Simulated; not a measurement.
We consider cubic perovskite TlCdF₃, described by PBEsol+SOC (PAW).

Settings: plane-wave cutoff 520 eV, 8×8×8 k mesh, Fermi–Dirac smearing 0.01 eV, PAW data made under PBE.

Energies at three volumes about the minimum:

```tsv
V (Å³/atom)	E − E_lowest (meV/atom)
16.660	1.48
17.000	0.00
17.340	1.37
```

Fit a parabola by hand: where is the minimum, what lattice constant follows, and what is the bulk modulus?

Slopes: (0.00 − 1.48)/(17.000 − 16.660) = -4.353 and (1.37 − 0.00)/(17.340 − 17.000) = 4.029 meV/Å³. Curvature E″ = 2 × (4.029 − (-4.353))/(17.340 − 16.660) = 24.653 meV/Å⁶. From the middle of the first interval, the slope vanishes at V0 = 16.8300 − (-4.353)/24.653 = 17.007 Å³/atom. B = V0 E″ = 17.007 × 24.653 meV/Å³ × 0.1602 GPa per meV/Å³ = 67.2 GPa. With 5 atoms in the cube, a = (5 × 17.007)^(1/3) = 4.397 Å. The full Birch–Murnaghan fit to all volumes gives V0 = 17.000 Å³/atom and B0 = 67.2 GPa.

Measured, for comparison: equilibrium volume per atom 17.04 Å³/atom (temperature not stated, not corrected to a static lattice, from a published cell, temperature and pressure not stated; as tabulated in Moreira and Dias (2007), arXiv:cond-mat/0703451). Computed less measured: equilibrium volume per atom -0.2 %. A static lattice is as a rule a little smaller and stiffer than an uncorrected measurement, which can account for part of this in the equilibrium volume per atom.

Note: the relaxation could not lower the start's symmetry, so the cell can be a saddle point above a distorted one.

The program is a first-principles code.
